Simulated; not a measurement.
Start from InAgSe$_{2}$ in the chalcopyrite structure (space group I-42d, No. 122; a = 6.0605 Å, c = 11.8860 Å). Axes: x, y, z lie along a, b, c of the conventional cell.

Calculations: PBEsol/PAW, no spin-orbit coupling.

Modification: the cell is stretched by 1.72 % along z with no lateral relaxation; the atoms relax in the strained cell.

Task: Predict the stress tensor and what it implies for the stiffness.

Result: Stress of the strained cell less that of the base (GPa, compression positive):
```
  -0.78    0.00    0.00
   0.00   -0.78    0.00
   0.00    0.00   -1.08
```

Then −Δσ_ii/ε with ε = 0.0172 gives secant stiffness values (nonlinear terms included at this strain): C33 ≈ 63 GPa, C13 ≈ 46 GPa and C23 ≈ 46 GPa.

Whether these cells are dynamically stable was not tested.
